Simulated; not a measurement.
The parent structure is Ca₃BiN in the anti-perovskite structure (space group Pm-3m, No. 221; a = 4.844 Å). Axes: x, y, z lie along the cube axes.

Perturbation: the symmetric strain tensor [-0.0009 -0.01895 0.00195; -0.01895 -0.0167 -0.0007; 0.00195 -0.0007 0.0244], atoms relaxed at fixed cell.

Levels (PAW): PBEsol (420 eV, no SOC); PBEsol+SOC (420 eV, noncollinear with spin-orbit coupling).

The geometry is relaxed with PBEsol.

```
Quantity           Result
---------------  --------
PBEsol pressure  -0.2 GPa
PBEsol band gap   0.12 eV
```

With PBEsol+SOC at the same geometry, the pressure hardly moves (-0.3 GPa against -0.2 GPa with PBEsol); the band gap becomes zero (PBEsol: 0.12 eV).

Single points use the geometry relaxed with PBEsol. The spin-orbit shifts are approximate. Spin-orbit coupling, missing from the scalar runs, can matter with Bi. Whether these cells are dynamically stable was not tested. The zero or small gap of Ca3BiN under strain tensor (xx, yy, zz, yz, xz, xy) = (−0.09, −1.67, +2.44, −0.07, +0.20, −1.90) % can change with the level of theory.
